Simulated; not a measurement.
A periodic model of alpha cristobalite, O vacancy: The frame is taken from a snapshot of dynamics held at 550 K (mean kinetic temperature of the stretch 566 K), run with the CHGNet potential and a short-range wall. The name is that of the starting crystal, which the dynamics can distort; the cell is held at a set size, which can lie a per cent or two off the relaxed lattice, and any defect was built in by hand and is neutral. The stretch lasted under a few ps.

```
CELL_PARAMETERS angstrom
     10.20103     0.00000     0.00000
      0.00000    15.30155     0.00000
      0.00000     0.00000    14.24639
ATOMIC_POSITIONS crystal
  Si 0.39783 0.07193 0.39578
  Si 0.12718 0.25640 0.12012
  Si 0.37244 0.23006 0.25654
  Si 0.14798 0.11039 0.97160
  O  0.29314 0.08248 0.48810
  O  0.38275 0.13791 0.30622
  O  0.25000 0.22481 0.18017
  O  0.34478 0.30835 0.33308
  O  0.13423 0.02601 0.04316
  O  0.05737 0.09515 0.42733
  O  0.13308 0.20438 0.02173
  O  0.49011 0.26974 0.20147
  Si 0.41773 0.07043 0.85514
  Si 0.13154 0.23567 0.61781
  Si 0.37686 0.23266 0.74480
  Si 0.14755 0.10352 0.51877
  O  0.29035 0.09885 0.92164
  O  0.42675 0.12909 0.76390
  O  0.22893 0.24968 0.70818
  O  0.40092 0.29446 0.83887
  O  0.10680 0.02707 0.59823
  O  0.04478 0.09594 0.88618
  O  0.48661 0.25283 0.66423
  Si 0.39327 0.40828 0.36388
  Si 0.09559 0.59129 0.10167
  Si 0.33859 0.58050 0.24266
  Si 0.12555 0.42225 0.00434
  O  0.29078 0.43647 0.44490
  O  0.36031 0.48242 0.28238
  O  0.18491 0.59723 0.19696
  O  0.36118 0.65195 0.32585
  O  0.14243 0.36327 0.09915
  O  0.03056 0.42190 0.41882
  O  0.16023 0.52495 0.02532
  O  0.44498 0.59051 0.15700
  Si 0.36354 0.39086 0.88379
  Si 0.11499 0.58197 0.63896
  Si 0.36662 0.56707 0.76269
  Si 0.15049 0.42118 0.49638
  O  0.21368 0.38416 0.91800
  O  0.38145 0.46777 0.80334
  O  0.20864 0.56877 0.73077
  O  0.42124 0.63417 0.84266
  O  0.16489 0.32216 0.55162
  O  0.97383 0.41133 0.97191
  O  0.13803 0.50419 0.56745
  O  0.45525 0.57797 0.67568
  Si 0.36410 0.74419 0.37459
  Si 0.09843 0.94643 0.11253
  Si 0.34042 0.91299 0.25194
  Si 0.14506 0.76636 0.99440
  O  0.26290 0.75409 0.46591
  O  0.32875 0.81900 0.29883
  O  0.21864 0.93835 0.18791
  O  0.36728 0.98065 0.34139
  O  0.09269 0.69591 0.06927
  O  0.00614 0.74486 0.44378
  O  0.11829 0.86370 0.03865
  O  0.47167 0.93126 0.19053
  Si 0.40196 0.72937 0.88504
  Si 0.11215 0.92902 0.64003
  Si 0.36280 0.89264 0.75122
  Si 0.13031 0.75583 0.51762
  O  0.29226 0.73394 0.96886
  O  0.34197 0.79635 0.79461
  O  0.22619 0.92962 0.72430
  O  0.42678 0.96417 0.83188
  O  0.12261 0.68111 0.59732
  O  0.04297 0.75033 0.91082
  O  0.12420 0.85505 0.55925
  O  0.45950 0.88653 0.65930
  Si 0.91292 0.06724 0.38470
  Si 0.61450 0.26989 0.13124
  Si 0.87597 0.23559 0.25355
  Si 0.64937 0.10792 0.99807
  O  0.79615 0.06871 0.46773
  O  0.87755 0.13744 0.30466
  O  0.73124 0.23858 0.19472
  O  0.88204 0.30695 0.33439
  O  0.63247 0.03273 0.07516
  O  0.55021 0.10132 0.42995
  O  0.60930 0.20216 0.04413
  O  0.99301 0.24073 0.17320
  Si 0.88555 0.09067 0.87140
  Si 0.62265 0.27277 0.61546
  Si 0.87187 0.25621 0.73374
  Si 0.65861 0.09117 0.51410
  O  0.80188 0.12144 0.96394
  O  0.84162 0.15987 0.78315
  O  0.74345 0.30787 0.69097
  O  0.90979 0.32115 0.81855
  O  0.60689 0.01656 0.58048
  O  0.55338 0.09401 0.91056
  O  0.67103 0.17835 0.57670
  O  0.98348 0.25552 0.65160
  Si 0.88427 0.41071 0.37468
  Si 0.59733 0.59441 0.12246
  Si 0.86245 0.56561 0.23480
  Si 0.61181 0.43006 0.01069
  O  0.78533 0.43329 0.45525
  O  0.86250 0.46889 0.28734
  O  0.70717 0.56501 0.19653
  O  0.89412 0.63841 0.30476
  O  0.64101 0.36987 0.09781
  O  0.54868 0.42445 0.38116
  O  0.62229 0.53010 0.03158
  O  0.95002 0.56461 0.13895
  Si 0.86621 0.40526 0.88403
  Si 0.59681 0.58784 0.61627
  Si 0.84183 0.57002 0.75246
  Si 0.63574 0.43376 0.48097
  O  0.71027 0.40044 0.92017
  O  0.86468 0.48057 0.80286
  O  0.71401 0.57176 0.68848
  O  0.85456 0.64695 0.83450
  O  0.58536 0.35142 0.54181
  O  0.45585 0.40363 0.97209
  O  0.59432 0.52534 0.53151
  O  0.96365 0.57857 0.68117
  Si 0.89227 0.72710 0.36966
  Si 0.61499 0.94026 0.13492
  Si 0.87541 0.90965 0.25442
  Si 0.64952 0.75972 0.01203
  O  0.75643 0.71444 0.43251
  O  0.87845 0.81013 0.29557
  O  0.72996 0.94404 0.22098
  O  0.91382 0.96361 0.35862
  O  0.60658 0.69771 0.09605
  O  0.51568 0.75294 0.41608
  O  0.62892 0.85273 0.07328
  O  0.96118 0.94048 0.16181
  Si 0.89162 0.74176 0.87858
  Si 0.60675 0.91059 0.61459
  Si 0.84926 0.91227 0.76071
  Si 0.62826 0.74593 0.48974
  O  0.80213 0.74949 0.97394
  O  0.85583 0.82502 0.82335
  O  0.72119 0.90118 0.69228
  O  0.83649 0.99238 0.83496
  O  0.59451 0.68623 0.58093
  O  0.55293 0.74703 0.91793
  O  0.66105 0.83638 0.53949
  O  0.97416 0.91368 0.69772
```

Computed with PBE, scalar-relativistic without spin-orbit coupling (plane waves to 420 eV, PAW). Sampling: the zone centre alone; Fermi-Dirac width 0.01 eV; collinear spin, started from moments on atoms next to the defect (it ended at a net 0.0 μB; no other start was tried, so the spin state can be metastable).

Task: What static pressure (without the ions' kinetic part) does the frame have on this sampling and cutoff?

Result: -0.24 GPa

Task: What forces act on the atoms?

Result: 
```
atom      Fx     Fy     Fz
-----  -----  -----  -----
Si1     0.55   0.53   0.23
Si2     1.06   1.62  -0.26
Si3    -2.65   1.29   0.11
Si4     0.96  -1.42  -0.13
O5      3.18  -0.15  -2.06
O6     -0.31  -0.07   0.38
O7      0.85  -0.47   1.15
O8      0.35   0.87   0.66
O9     -0.73   1.40   0.41
O10    -1.19   0.05  -0.76
O11    -0.33  -0.46  -0.58
O12     1.67   0.24  -1.65
Si13   -0.03  -1.35   1.91
Si14    0.32   1.08  -1.69
Si15    1.94  -0.07   0.66
Si16   -1.01  -0.09   2.82
O17     0.77  -0.11  -0.36
O18    -1.63   1.66  -1.14
O19     0.19  -0.96   0.19
O20    -0.31  -0.43  -1.02
O21     0.12   0.44  -0.79
O22    -1.29   0.12  -0.01
O23    -1.43   0.65   0.60
Si24   -1.54   0.08  -1.59
Si25    0.80   2.35   1.03
Si26   -1.34  -0.67  -1.30
Si27   -0.14  -0.89  -0.40
O28     0.07   0.03   0.77
O29    -0.26  -0.18  -0.18
O30     2.36  -0.79   1.27
O31    -0.46  -1.41  -0.68
O32     0.01  -0.50  -0.09
O33     0.69   0.10   0.73
O34    -0.45  -0.07   0.01
O35     0.01  -0.23   0.41
Si36    0.47  -0.26  -1.93
Si37   -1.82   0.67   2.31
Si38   -2.10  -1.62   1.42
Si39    0.31  -2.00   0.50
O40    -0.68   0.52   0.50
O41     0.12  -0.65   0.83
O42     1.19   0.86   0.19
O43    -1.15  -1.00  -0.40
O44    -0.34   1.76  -1.15
O45    -1.60   0.44  -1.08
O46    -0.08  -0.81  -0.96
O47     2.46   0.25  -3.01
Si48    0.70   1.14   1.95
Si49    3.27  -1.42  -2.11
Si50    1.92   2.38   0.59
Si51   -1.28   0.25   0.94
O52     3.49  -0.74  -2.79
O53    -0.17  -0.94  -0.01
O54    -0.99   0.13   0.33
O55    -0.29  -0.38   0.93
O56    -0.21  -2.08   1.15
O57     0.97  -0.31   0.11
O58     0.38  -0.62  -0.04
O59     1.25  -0.05  -1.19
Si60   -0.59   1.93  -1.32
Si61   -0.67   0.35   1.42
Si62    3.06   0.74   1.48
Si63   -2.61   0.43   0.81
O64     0.85   0.65  -0.45
O65     1.31  -1.64   2.25
O66    -2.93   0.65  -1.96
O67    -0.82  -0.27  -0.84
O68     0.38  -0.03  -0.31
O69     0.18  -0.05  -1.62
O70    -0.09   0.03   0.56
O71     1.17   0.32  -0.70
Si72   -1.02   0.07   1.70
Si73   -0.06  -0.38  -0.32
Si74   -1.56  -1.61  -1.75
Si75   -0.22   1.34  -0.04
O76     1.95   0.16  -0.94
O77     0.13   0.79  -0.96
O78     3.68  -0.45   2.27
O79    -0.18   1.53   1.12
O80    -0.27  -1.80   1.15
O81    -1.78  -0.72  -0.40
O82    -0.53   0.17  -0.02
O83    -1.90  -0.27   1.50
Si84   -1.05   0.63  -2.17
Si85    1.51   0.39   1.37
Si86   -0.67  -0.11   0.88
Si87   -0.46   0.62  -1.05
O88     0.37  -0.83  -0.15
O89     0.77  -0.29   0.15
O90    -1.73  -1.21  -1.80
O91     0.45   0.41   1.52
O92    -0.71  -3.57   1.45
O93    -0.17  -0.49  -0.07
O94     0.38   0.97  -0.45
O95    -0.89  -0.70   0.64
Si96    2.95  -2.96  -0.39
Si97   -0.50   0.18   0.00
Si98   -2.35  -3.48  -2.69
Si99   -1.41  -2.46  -4.21
O100    0.06   0.07   1.25
O101    0.17   2.25  -2.23
O102    0.84   0.62   0.97
O103    1.33   2.71   2.32
O104    0.07  -0.57   1.17
O105    0.62  -0.11   1.30
O106   -0.19   2.09   0.42
O107   -0.06  -0.21   0.01
Si108  -0.45  -0.78  -0.62
Si109  -2.06   1.34   3.41
Si110   1.86   1.79   0.22
Si111  -3.06  -0.14  -0.74
O112    0.62   0.49   1.18
O113    0.06  -1.34   1.72
O114   -0.47  -0.10   0.21
O115   -0.21  -0.08  -0.95
O116    0.86  -0.53   0.37
O117    2.60   1.00   1.80
O118    0.44  -2.42  -2.47
O119    1.12   0.24  -1.14
Si120  -2.18   0.70   0.09
Si121  -0.01   0.24   1.46
Si122  -1.11   1.44   1.95
Si123   0.75   1.93  -0.98
O124    1.14  -0.21  -0.66
O125    0.32  -0.41  -0.56
O126   -0.54  -0.68  -0.55
O127    0.12  -0.41  -2.81
O128    0.43  -1.51   0.18
O129   -2.97   0.32  -1.78
O130    0.50  -0.15  -1.53
O131   -1.12  -0.37   1.39
Si132  -0.02  -1.71   1.89
Si133   0.30   0.55   0.49
Si134  -2.00  -0.30   0.25
Si135   1.46  -0.28   1.01
O136   -1.63  -0.09   1.33
O137   -0.75   1.44  -1.67
O138    0.24   0.60   1.11
O139    0.49   1.26   0.51
O140    0.10   0.43  -0.68
O141    0.22   1.12   1.28
O142   -0.76   2.66   0.24
O143    2.28   0.35  -1.59
```
(forces in eV/Å)
